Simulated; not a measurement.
ZrO₂ (Pca2₁, No. 29), treated with PBE0 (PAW).

Settings: plane-wave cutoff 460 eV, 4×4×4 k mesh, Fermi–Dirac smearing 0.01 eV, scalar-relativistic PAW data made under PBE.

Cell (relaxed with PBEsol):

```
CELL_PARAMETERS angstrom
      5.25667     0.00000     0.00000
      0.00000     5.05023     0.00000
      0.00000     0.00000     5.07053
ATOMIC_POSITIONS crystal
  Zr 0.03125 0.73284 0.74731
  Zr 0.96875 0.26716 0.24731
  Zr 0.46875 0.73284 0.24731
  Zr 0.53125 0.26716 0.74731
  O  0.23186 0.46192 0.50002
  O  0.76814 0.53808 0.00002
  O  0.26814 0.46192 0.00002
  O  0.73186 0.53808 0.50002
  O  0.36713 0.93004 0.60868
  O  0.63287 0.06996 0.10868
  O  0.13287 0.93004 0.10868
  O  0.86713 0.06996 0.60868
```

Question: What does this level give for the band gap, smallest direct gap on the k points sampled and Γ–Γ gap?

Answer: 
* **band gap**: 6.33 eV (on the SCF k mesh)
* **smallest direct gap on the k points sampled**: 6.44 eV
* **Γ–Γ gap**: 6.90 eV

Note: cell and atoms aren't relaxed at this level (largest force component 0.09 eV/Å, pressure 0.9 GPa).

Spin–orbit coupling is not included.

Static lattice: no zero-point or thermal effects.
